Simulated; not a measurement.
The parent structure is Pt in the fcc (Cu type) structure (space group Fm-3m, No. 225; a = 3.942 Å; relaxed with 0.1 eV smearing). Axes: x, y, z lie along the cube axes.

Method: DFT with r2SCAN, PAW potentials and a 500 eV plane-wave cutoff, no spin-orbit coupling.

Strains are applied to the cell and any free atomic positions relax; under biaxial strain the out-of-plane vector relaxes too.

One change was made to it. Results:

The pressure (mean of the normal stresses, compression positive) goes from zero to 3.7 GPa; the shortest interatomic distance falls by 0.0557 Å (2.787 Å → 2.732 Å); the energy goes up by 10 meV/atom.

What was done to the base?
(A) biaxial strain −1.50 %, plane normal [001], relaxed out of plane
(B) biaxial strain −3.00 %, plane normal [001], relaxed out of plane
(C) biaxial strain −0.50 %, plane normal [001], relaxed out of plane
(D) biaxial strain −2.00 %, plane normal [001], relaxed out of plane

D, biaxial strain −2.00 %, plane normal [001], relaxed out of plane. For comparison, the energy relative to the base in the other runs: biaxial strain −3.00 %, plane normal [001], relaxed out of plane gives +24 meV/atom; biaxial strain −1.50 %, plane normal [001], relaxed out of plane gives +5.5 meV/atom; biaxial strain −0.50 %, plane normal [001], relaxed out of plane gives +0.6 meV/atom.

No phonon test of stability was made. The final runs are not spin-polarised.
